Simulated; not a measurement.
A 73-atom cell of O interstitial in epsilon TaN, charge 0, off equilibrium (a step of a relaxation). The numbers are results of PBE, PAW (plane waves to 420 eV), not measurements. 4×4×4 Γ-centred k-points, no spin polarisation. The relaxation began from host sites. No random moves were made, so the site's symmetry is held. Other starts of this defect can end lower.

```
73
Lattice="10.455 0.000 0.000 -5.227 9.054 0.000 0.000 0.000 8.764" Properties=species:S:1:pos:R:3 pbc="T T T"
Ta    -0.001    -0.002    -0.009
Ta     0.016     2.985     1.461
Ta     2.577     1.506     1.461
N     -1.027     1.777     0.005
N      2.053    -0.001     0.005
N      1.575     2.728    -0.195
Ta    -0.001    -0.002     2.930
Ta    -0.029     3.005     4.424
Ta     2.617     1.477     4.424
N     -1.027     1.777     2.917
N      2.053    -0.001     2.917
N      1.575     2.728     3.116
Ta     0.001     0.002     5.843
Ta    -0.029     3.005     7.262
Ta     2.617     1.477     7.262
N     -1.049     1.760     5.843
N      2.049    -0.028     5.843
N      1.588     2.751     5.843
Ta    -2.602     4.525     0.004
Ta    -2.623     7.527     1.461
Ta    -0.023     6.060     1.461
N     -3.641     6.296    -0.002
N     -0.550     4.514    -0.006
N     -1.031     7.289    -0.004
Ta    -2.602     4.525     2.918
Ta    -2.614     7.536     4.379
Ta    -0.005     6.042     4.376
N     -3.641     6.296     2.924
N     -0.550     4.514     2.928
N     -1.031     7.289     2.925
Ta    -2.623     4.531     5.843
Ta    -2.614     7.536     7.306
Ta    -0.005     6.042     7.310
N     -3.639     6.306     5.843
N     -0.575     4.546     5.843
N     -1.027     7.277     5.843
Ta     5.220     0.009     0.004
Ta     5.259     3.010     1.461
Ta     7.830     1.492     1.461
N      4.184     1.781    -0.006
N      7.273    -0.005    -0.002
N      6.828     2.751    -0.004
Ta     5.220     0.009     2.918
Ta     5.234     3.017     4.376
Ta     7.833     1.504     4.379
N      4.184     1.781     2.928
N      7.273    -0.005     2.924
N      6.828     2.751     2.925
Ta     5.236    -0.006     5.843
Ta     5.234     3.017     7.310
Ta     7.833     1.504     7.306
N      4.224     1.775     5.843
N      7.281     0.001     5.843
N      6.815     2.749     5.843
Ta     2.635     4.564    -0.162
Ta     2.612     7.544     1.461
Ta     5.227     6.034     1.461
N      1.586     6.312    -0.013
N      4.674     4.530    -0.013
N      4.201     7.277    -0.002
Ta     2.635     4.564     3.084
Ta     2.619     7.547     4.391
Ta     5.227     6.041     4.391
N      1.586     6.312     2.935
N      4.674     4.530     2.935
N      4.201     7.277     2.923
Ta     2.621     4.540     5.843
Ta     2.619     7.547     7.295
Ta     5.227     6.041     7.295
N      1.580     6.307     5.843
N      4.672     4.522     5.843
N      4.205     7.284     5.843
O      2.012     3.485     1.461
```

Problem. Which atoms (counted from 1) feel the largest forces, and how much energy is released by the end of this relaxation?

Solution. 
| atom | Fx | Fy | Fz | size (eV/Å) |
|---|---|---|---|---|
| O73 | 3.23 | 5.59 | 0.00 | 6.46 |
| N6 | -1.05 | -1.81 | -3.93 | 4.45 |
| N12 | -1.05 | -1.81 | 3.93 | 4.45 |
| Ta3 | 0.28 | -0.99 | 0.00 | 1.02 |
| Ta2 | -0.99 | -0.25 | 0.00 | 1.02 |
Relaxation lowers the energy by 1.51 eV.
